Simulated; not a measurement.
**NaF, response to strain**

Take NaF in the rock salt structure (space group Fm-3m, No. 225; a = 4.7012 Å) as the base. Axes: x, y, z lie along the cube axes.

Strains are applied to the cell and any free atomic positions relax; under biaxial strain the out-of-plane vector relaxes too.

Method: PBE (plane waves to 420 eV, PAW, spin-orbit coupling left out).

Candidates:
(a) biaxial strain −1.50 %, plane normal [001], relaxed out of plane
(b) biaxial strain −3.00 %, plane normal [001], relaxed out of plane
(c) biaxial strain −2.50 %, plane normal [001], relaxed out of plane

Problem. Order them by out-of-plane strain, highest first.

Solution. (b) biaxial strain −3.00 %, plane normal [001], relaxed out of plane (+1.58 %), (c) biaxial strain −2.50 %, plane normal [001], relaxed out of plane (+1.30 %), (a) biaxial strain −1.50 %, plane normal [001], relaxed out of plane (+0.77 %)

Whether these cells are dynamically stable was not tested.

The program is a quantum-chemistry and plane-wave code.
